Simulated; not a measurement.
zincblende BP (F-43m) under biaxial stress in the (001) plane

Cell and atoms are relaxed with PBEsol to each stress (compression positive); bands and masses by PBE with spin-orbit coupling, rigid bands (plane waves, PAW). Strains are changes of length against the unloaded cell.

Space group F-43m (No. 216); a = b = c = 4.5202 Å, α = β = γ = 90.00°

| atom | site | symmetry | x | y | z |
|---|---|---|---|---|---|
| B | 4a | -43m | 0.0000 | 0.0000 | 0.0000 |
| P | 4d | -43m | 0.7500 | 0.7500 | 0.7500 |
(The calculation used a cell of 2 atoms; values per cell refer to that cell.)

```tsv
stress (GPa)	strain [001] (%)	strain [100] (%)	gap (eV)	mₑ* [001]	mₑ* [100]	mₕ* [001]	mₕ* [100]
-16.00	-2.31	4.87	0.316	1.10	0.24	-	-
-12.00	-1.64	3.48	0.562	1.15	0.24	0.41	0.27
-8.00	-1.04	2.22	0.794	1.23	0.24	0.45	0.29
-4.00	-0.50	1.07	1.011	1.33	0.24	0.49	0.35
0	0	0	1.209	0.33	0.33	0.43	0.43
4.00	0.46	-0.99	1.078	0.24	0.41	0.33	0.42
8.00	0.90	-1.92	0.950	0.24	0.41	0.28	0.40
12.00	1.31	-2.79	0.830	0.25	0.40	0.27	0.39
```

[001] is the normal of the loaded plane; [010] strains as [100]. Masses are conductivity masses at 300 K in electron masses.

Question: From the two loads next to zero, find the biaxial modulus and the ratio of out-of-plane to in-plane strain.

Answer: Between -4.00 and 4.00 GPa the strain along [100] changes by -2.06 % and that along [001] by 0.96 %. The modulus is 8.00/0.0206 = 390 GPa and the ratio of the strains -0.47 (PBEsol, atoms relaxed). For a cubic (001) plane the ratio is −2C₁₂/C₁₁ and the modulus C₁₁ + C₁₂ − 2C₁₂²/C₁₁, which gives C₁₁ ≈ 350 GPa and C₁₂ ≈ 80 GPa.

Question: Is the response still linear at the largest tension?

Answer: The modulus predicts 4.12 % at -16.00 GPa; the table has 4.87 %, so the crystal is softer there.

Question: How fast does the gap move on either side of zero load?

Answer: Under tension, (1.011 − 1.209) eV over -4.00 GPa = 50 meV/GPa, or about -19 eV per unit strain; under compression, (1.078 − 1.209) eV over 4.00 GPa = -33 meV/GPa, or about 13 eV per unit strain. The two slopes part by 83 meV/GPa; gaps are resolved to about 0.01 eV, which allows 5 meV/GPa, so they differ, even in sign: the gap has a turning point near zero load.

Question: Take the carrier density and the relaxation time as fixed, so that ρ ∝ m*. What gauge factor (Δρ/ρ)/ε follows for current along [100] at the loads next to zero?

Answer: electrons at -4.00 GPa: (0.24/0.33 − 1)/0.0107 ≈ -25; holes at -4.00 GPa: (0.35/0.43 − 1)/0.0107 ≈ -17; electrons at 4.00 GPa: (0.41/0.33 − 1)/-0.0099 ≈ -24. These are means over a finite load; the small-strain gauge factor differs, most where the load has already emptied the upper valleys or bands. Carriers and loads whose mass moves by under 12 % aren't resolved and aren't listed. The change of shape, which adds a much smaller term (under equal in-plane strains only the change of thickness counts), and that of the scattering between valleys or bands are left out.

Masses are those of dilute carriers in rigid bands with one relaxation time, without polarons. Third decimals of gaps are kept for the arithmetic. Every relaxation keeps the zincblende phase (space group I-4m2 under this load), so a transition, a distortion that breaks the symmetry or fracture can't show.
